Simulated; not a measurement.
**BaS under a change: biaxial strain +2.00 %, plane normal [001], relaxed out of plane**

The reference is BaS in the rock salt structure (space group Fm-3m, No. 225; a = 6.429 Å). Axes: x, y, z lie along the cube axes.

It is then changed as follows: tensile biaxial strain of 2.00 % in the plane normal to [001], as in epitaxy on a mismatched substrate; the out-of-plane cell vector and the atoms relax.

All numbers come from PBE (plane waves to 420 eV, PAW, spin-orbit coupling left out). Settings: 9×9×9 k-points, 0.05 eV Fermi–Dirac smearing.

The volume per atom goes up by 1.075 Å³ to 34.29 Å³ and the space group becomes I4/mmm (No. 139) (base: Fm-3m (No. 225)). The energy goes up by 7.7 meV/atom and the band gap shrinks by 0.02 eV, from 2.23 eV to 2.21 eV. The gap character comes out as indirect, Γ → M and the electron mass goes from 1.3 mₑ along k, 0.34 mₑ across (at X) to 1.3 mₑ along k, 0.35 mₑ across (at X). The hole mass comes out as 0.23 mₑ out of plane, 2.9 mₑ in plane (at Γ) and the valence-band top at Γ (three highest levels, from the VBM) goes from 0.00, 0.00, 0.00 eV to 0.00, -0.07, -0.07 eV. The out-of-plane strain comes out as -0.77 % and the ratio −ε⊥/ε∥ is 0.39. The mean in-plane stress (compression positive) is -1.8 GPa.

Masses are band curvatures over ±0.01 Å⁻¹ around the edge. Along k means along the line from Γ to the band edge. No phonon test of stability was made. Labels are those of the standard path for the cell's own space group.

The program is a first-principles code.
